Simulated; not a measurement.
The reference is Sb$_{2}$Te$_{3}$ in the Bi2Te3 type structure (space group R-3m, No. 166; a = 4.276 Å, c = 29.825 Å (hexagonal axes)).

The other end (x = 1) is Bi2Te3 (space group R-3m, No. 166): 33.66 Å³/atom, gap 0.26 eV.

The values are results of Kohn–Sham DFT with the PBE-D3(BJ) functional, run with PAW and 420 eV plane waves, scalar-relativistic without spin-orbit coupling, not measurements.

Bi replaces a fraction x of Sb; each row is one arrangement (x, atoms in the cell, starting space group or random), fully relaxed.

One change was made to it. Results:

```csv
quantity,base,after
shortest interatomic distance,3.005 Å,2.983 Å
deviation of the volume from the linear (Vegard-type) interpolation,–,0.0 %
```

Problem. Which change produced these results?
(A) x(Bi) = 0.75, 10 atoms, Cm
(B) x(Bi) = 0.5, 10 atoms, R-3m (arrangement A)
(C) x(Bi) = 0.25, 10 atoms, R3m

Solution. A, x(Bi) = 0.75, 10 atoms, Cm. For comparison, the shortest interatomic distance in the other runs: x(Bi) = 0.5, 10 atoms, R-3m (arrangement A) gives 3.012 Å; x(Bi) = 0.25, 10 atoms, R3m gives 3.006 Å.

Each cell is one ordered arrangement of few atoms, which overstates ordering effects compared with a random alloy. Spin-orbit coupling, missing from the scalar runs, can matter with Bi, Sb and Te. No phonon test of stability was made. All final runs are without spin polarisation. The zero or small gap of Bi3SbTe6, Sb2Te3, Bi2Te3 and BiSbTe3 can change with the level of theory.
